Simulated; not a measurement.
Base system: Au in the fcc (Cu type) structure (space group Fm-3m, No. 225; a = 4.1241 Å).

Structures relaxed with r2SCAN (plane waves to 500 eV, PAW, scalar-relativistic without spin-orbit coupling).

Base:

Simulated powder pattern, Cu Kα1, λ = 1.54056 Å (kinematic, ideal powder, no thermal factors, no anomalous dispersion; the 14 strongest lines at most, above 2 %, up to 2θ = 90°):

```json
[
 {"2θ (°)": "37.75", "I/Imax (%)": "100", "hkl": "(111)"},
 {"2θ (°)": "43.87", "I/Imax (%)": "49", "hkl": "(200)"},
 {"2θ (°)": "63.78", "I/Imax (%)": "33", "hkl": "(220)"},
 {"2θ (°)": "76.55", "I/Imax (%)": "40", "hkl": "(311)"},
 {"2θ (°)": "80.63", "I/Imax (%)": "12", "hkl": "(222)"}
]
```

It is then changed as follows: a fraction x = 0.5 of the Au sites is given to Cu, ordered in a cell of 4 atoms (starting symmetry I4_1/amd) and fully relaxed.

Starting cell:

```xyz
4
Lattice="0.0000 -3.8698 0.0000 0.0000 0.0000 -3.8698 3.8698 1.9349 1.9349" Properties=species:S:1:pos:R:3 pbc="T T T"
Cu     0.0000     0.0000     0.0000
Au     0.0000    -1.9349    -1.9349
Au     1.9349    -1.9349     0.0000
Cu     1.9349     0.0000    -1.9349
```

Where do the lines fall after the change?


Simulated powder pattern, Cu Kα1, λ = 1.54056 Å (kinematic, ideal powder, no thermal factors, no anomalous dispersion; the 14 strongest lines at most, above 2 %, up to 2θ = 90°):

| 2θ (°) | I/Imax (%) | hkl |
|---|---|---|
| 25.86 | 36 | (101) |
| 40.22 | 100 | (112) |
| 40.97 | 11 | (103) |
| 44.74 | 18 | (004) |
| 47.78 | 30 | (200) |
| 55.12 | 9.9 | (211) |
| 62.26 | 3.5 | (105) |
| 64.72 | 6.3 | (213) |
| 67.53 | 21 | (204) |
| 69.89 | 9.7 | (220) |
| 79.38 | 14 | (116) |
| 82.11 | 3.5 | (215) |
| 83.83 | 24 | (312) |
| 86.89 | 11 | (224) |

The indices refer to each structure's own conventional cell; one index is shown for lines that coincide. The space group is now I4_1/amd (No. 141).

These are small ordered cells, not random alloys; other orderings at the same x differ. Whether these cells are dynamically stable was not tested. The final runs are not spin-polarised.

The program is a first-principles code.
